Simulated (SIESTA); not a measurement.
**Short convergence ladders for a (111) slab of Ge (cut from a parent of space group no. 227; 4 atoms in the cell)**

```
Ge
1.0
    4.02081     0.00000     0.00000
    2.01041     3.48213     0.00000
    0.00000     0.00000    19.74521
Ge
4
Cartesian
  1.50781   0.87053   6.99999
  1.50781   0.87053   9.46230
  3.51821   2.03124  10.28301
  3.51821   2.03124  12.74522
```

Base method: SIESTA 5.4.2 with GGA PBE, numerical atomic orbitals DZP, PseudoDojo PBE standard norm-conserving potentials (rewritten from UPF to PSML).

Base settings: XC.functional = GGA; XC.authors = PBE; potentials = PseudoDojo PBE standard; PAO.BasisSize = DZP; PAO.EnergyShift = 0.01 Ry; MeshCutoff = 300 Ry; kgrid.MonkhorstPack = 7 7 1; OccupationFunction = FD; ElectronicTemperature = 116.05 K; MaxSCFIterations = 150.

Core times come from one kind of shared machine, to one figure; runs under 30 s give none.

**The k-point mesh**

Only quantities that move along the ladder and can be compared are tabulated.

| kgrid.MonkhorstPack | free energy less the last step's (meV/atom) | largest difference of a force vector from the last step's (eV/Å) | core time / last (rough) |
|---|---|---|---|
| 2 2 1 | 110.38 | 0.259 | 0.4 |
| 3 3 1 | 169.79 | 0.322 | – |
| 4 4 1 | 36.29 | 0.095 | – |
| 6 6 1 | 9.50 | 0.007 | – |
| 7 7 1 | 1.23 | 0.002 | 0.4 |
| 9 9 1 | -0.49 | 0.003 | – |
| 13 13 1 | 1.04 | 0.012 | 0.7 |
| 18 18 1 | -0.45 | 0.008 | 0.5 |
| 24 24 1 | 0.00 | 0.000 | 1 |

The core times don't rise steadily with the mesh (13 13 1 took longer than 18 18 1), so they don't measure what a coarser mesh saves.

Coarsest kgrid.MonkhorstPack that holds the free energy within 5 meV/atom of the last step, with all finer ones: 7 7 1; the step before is off by 9.5 meV/atom.

**The depth of the slab**

On the (111) slab of Ge (cut from a parent of space group no. 227; 2 atoms in the cell), and deeper slabs.

Surface energy = (E_slab − N e_bulk)/2A, with e_bulk from the bulk crystal on its finest mesh (4220 k-points); errors per atom of slab and bulk, whose meshes differ, grow with N. The bulk cell stands at 4.3 GPa at this level, so the slab is strained in the plane. Both faces are cut inside a (111) double layer: each outermost atom keeps one bond and has three dangling ones. The usual Ge(111) face is cut between double layers and leaves one dangling bond per surface atom, so these values aren't its surface energy.

The mesh stays at the base's, so the ladder's end is converged at best in this setting alone.

Only quantities that move along the ladder and can be compared are tabulated; forces are left out, as grid noise moves with the cell.

```tsv
atoms	unrelaxed surface energy (J/m²)	core time / last (rough)
2	1.988	–
4	2.036	0.1
6	2.028	0.2
8	2.084	0.3
10	2.091	0.5
12	2.097	0.6
14	2.105	0.9
18	2.131	1
```

Smallest size that holds the unrelaxed surface energy within 0.02 J/m²: not settled: the last two steps still differ by 0.026 J/m², over half the tolerance, so the ladder does not show it.

On the base run: the starting cell has typed, rounded lattice constants, without a prior relaxation at this level. The slab is cut from that crystal, and its faces are unrelaxed. Its lattice was rescaled by up to half a per cent. Spin polarisation is off, though cut faces can carry moments; the slab shows no gap. Values carry the incompleteness of an atom-centred basis.
